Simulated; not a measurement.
The structure below was relaxed with r2SCAN, no SOC.

```
HfF2
1.0
    5.10790     0.00000     0.00000
    0.00000     5.87655     0.00000
   -1.78411     0.00000     5.16393
Hf F
4 8
Direct
  0.32744   0.11952   0.24072
  0.67256   0.61952   0.25928
  0.67256   0.88048   0.75928
  0.32744   0.38048   0.74072
  0.03430   0.36127   0.32791
  0.96570   0.86127   0.17209
  0.96570   0.63873   0.67209
  0.03430   0.13873   0.82791
  0.37324   0.66126   0.51233
  0.62676   0.16126   0.98767
  0.62676   0.33874   0.48767
  0.37324   0.83874   0.01233
```

Task: Find the space group and the Wyckoff positions.

Result: Space group P2₁/c (No. 14); a = 5.108 Å, b = 5.877 Å, c = 5.463 Å, α = 90.00°, β = 109.06°, γ = 90.00°

```tsv
atom	site	symmetry	x	y	z
Hf	4e	1	0.3274	0.1195	0.2407
F	4e	1	0.0343	0.3613	0.3279
F	4e	1	0.3732	0.8387	0.0123
```

Task: Describe the coordination.

Result: The crystal has 12 atoms in its conventional cell. Cell: a = 5.108 Å, b = 5.877 Å, c = 5.463 Å, α = γ = 90.00°, β = 109.06°. Hf has 6 F at 2.114–2.385 Å. F1 has 3 Hf at 2.226–2.325 Å. F2 is coordinated by 2 Hf at 2.114–2.127 Å and 1 Hf at 2.385 Å (trigonal pyramidal). (Neighbours: up to the widest gap in distance over summed covalent radii, below 1.35, at either atom; cation-cation and far metal-metal contacts left out.)

Swap products start from the parent's structure and symmetry; they can be hypothetical, and stability was not tested.
